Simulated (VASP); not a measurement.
GaAs: energy against the displacement of an atom

GaAs (zinc blende, F-43m, 22.018 Å³/atom and stress up to 0.20 GPa in the relaxed cell, cube axes along x, y and z) under a displacement u of the As atom at (1.401, 1.401, 1.401) Å, one of 2 in the cell, and of all its periodic images, along (1, 1, 1). LDA in VASP (plane waves, PAW), 480 eV, 10×10×10 Γ-centred mesh, Gaussian smearing 0.05 eV; the cell and the other atoms are held.

Here u stands for displacement and y for E less E0.

```csv
displacement (Å),E less E0 (meV/cell)
-0.180,?
-0.070,25.6
-0.040,8.1
-0.020,2.0
0.000,0.0
0.020,1.9
0.040,7.4
0.070,21.9
```

Problem. Using a parabola, estimate the missing y at u = -0.180 from the other rows, showing the fit.

Solution. Least squares gives y = 0.00 - 20.94·u + 4845.7·u². Residuals (row less fit): 0.39, -0.49, -0.36, 0.00, 0.38, 0.48, -0.38; standard error 0.51 (degrees of freedom: 4). Twice the quadratic coefficient is the force constant of this zone-centre displacement, 9.7 ± 0.2 eV/Å². At the withheld row, y = 0.00 - 20.94 × (-0.18) + 4845.7 × (-0.18)² = 160.77 meV/cell. The calculation gives 190.8 meV/cell, 30.03 meV/cell above the prediction (15.7 % of the range of y in the table). The row lies outside the fitted rows, so this is an extrapolation. From the scatter of the fitted rows alone, a prediction at this place has a standard error of 3.18 meV/cell, so the miss is 9.4 times that.

A polynomial of degree 3 through the 12 other runs of the series gives 189.3 there, so most of the miss is curvature that the fit leaves out. Rows are the converged runs of the series near zero and its far end, less any whose ions stayed unrelaxed beside relaxed ones; series whose fitted rows scatter by over a few per cent of the range, as at a crossing or softening among them, aren't shown in this form. Most that stay on the fit to the last digits aren't either.
